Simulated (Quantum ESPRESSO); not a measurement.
A relaxation of the atoms of Cs3Sb (I4mm, 4 atoms in the cell) with Quantum ESPRESSO.

Method of the run: LDA (PW92), PseudoDojo standard norm-conserving (LDA) pseudopotentials (plane waves; Quantum ESPRESSO).

Input as run:

```fortran
&control
  calculation = 'relax'
  outdir = './out'
  pseudo_dir = './'
  verbosity = 'high'
  forc_conv_thr = 7.8e-03
/
&system
  ibrav = 7
  celldm(1) = 12.2924984401
  celldm(3) = 1.414213562373
  nat = 4
  ntyp = 2
  ecutwfc = 85
  occupations = 'smearing'
  smearing = 'fermi-dirac'
  degauss = 0.00147
/
&electrons
  conv_thr = 1.0d-10
/
&ions
/
ATOMIC_SPECIES
Cs   132.9055  Cs.upf
Sb   121.7600  Sb.upf
ATOMIC_POSITIONS angstrom
Cs    0.0000000000   -9.7573650594    6.8994990000
Cs    0.0000000000   -3.2524550198    2.2998330000
Cs    0.1060690631   -6.6109791027    4.5996660000
Sb    0.0000000000    0.0000000000    0.0000000000
K_POINTS automatic
2 2 2  0 0 0
```

The program printed (abridged):

```
     Self-consistent Calculation

     iteration #  1     ecut=    85.00 Ry     beta= 0.70

---- Real-time Memory Report at c_bands before calling an iterative solver
           169 MiB given to the printing process from OS
           143 MiB allocation reported by mallinfo(arena+hblkhd)
------------------

     Threshold (ethr) on eigenvalues was too large:
     Diagonalizing with lowered threshold

---- Real-time Memory Report at c_bands before calling an iterative solver
           198 MiB given to the printing process from OS
           163 MiB allocation reported by mallinfo(arena+hblkhd)
------------------

   [... lines left out ...]

---- Real-time Memory Report at c_bands before calling an iterative solver
           239 MiB given to the printing process from OS
           219 MiB allocation reported by mallinfo(arena+hblkhd)
------------------

     total energy              =    -322.15290066 Ry
     estimated scf accuracy    <          3.5E-10 Ry

     iteration # 13     ecut=    85.00 Ry     beta= 0.70

---- Real-time Memory Report at c_bands before calling an iterative solver
           239 MiB given to the printing process from OS
           219 MiB allocation reported by mallinfo(arena+hblkhd)
------------------
     End of self-consistent calculation

     the Fermi energy is     6.2739 ev

!    total energy              =    -322.15290066 Ry
     estimated scf accuracy    <          2.2E-11 Ry
     smearing contrib. (-TS)   =      -0.00000035 Ry
     internal energy E=F+TS    =    -322.15290030 Ry

     convergence has been achieved in  13 iterations

     Forces acting on atoms (cartesian axes, Ry/au):

     atom    1 type  1   force =     0.00159423   -0.00159423    0.00000000
     atom    2 type  1   force =     0.00159423   -0.00159423    0.00000000
     atom    3 type  1   force =    -0.00063615    0.00063615    0.00000000
     atom    4 type  2   force =    -0.00255232    0.00255232    0.00000000

     Total force =     0.004899     Total SCF correction =     0.000001

     BFGS Geometry Optimization
   [... lines left out ...]
     bfgs converged in   1 scf cycles and   0 bfgs steps
   [... lines left out ...]

     Final energy             =    -322.1529006595 Ry
Begin final coordinates

ATOMIC_POSITIONS (angstrom)
Cs               0.0000000000       -9.7573650594        6.8994990000
Cs               0.0000000000       -3.2524550198        2.2998330000
Cs               0.1060690631       -6.6109791027        4.5996660000
Sb               0.0000000000        0.0000000000        0.0000000000
End final coordinates

   JOB DONE.
```

The run counts as converged only because the force threshold (7.8e-03 Ry/bohr) is loose: the forces on the starting structure were already below it, so no atom was moved.

Summary of the result:
```
Item                                                      Value
------------------------------------------------  -------------
Free energy E − TS                                -4383.1135 eV
Top of the valence band (on the code's own zero)        6.04 eV
Gap on the k-point mesh                                 0.44 eV
Largest force (vector length)                        0.093 eV/Å
Relaxation steps                                              0
```

The starting cell comes from a database of computed structures (which also holds hypothetical and non-ambient phases and stackings), without a prior relaxation at this level. Its lattice was rescaled by up to half a per cent. For this run, on top of that: one atom moved by 0.15 angstrom. Spin-orbit coupling is off. The final structure is still this displaced start, not a minimum. Without the displacement the crystal is cubic (Fm-3m), and the I4mm symmetry comes only from the moved atom.

Cost on one core of a shared machine: roughly 70 s.
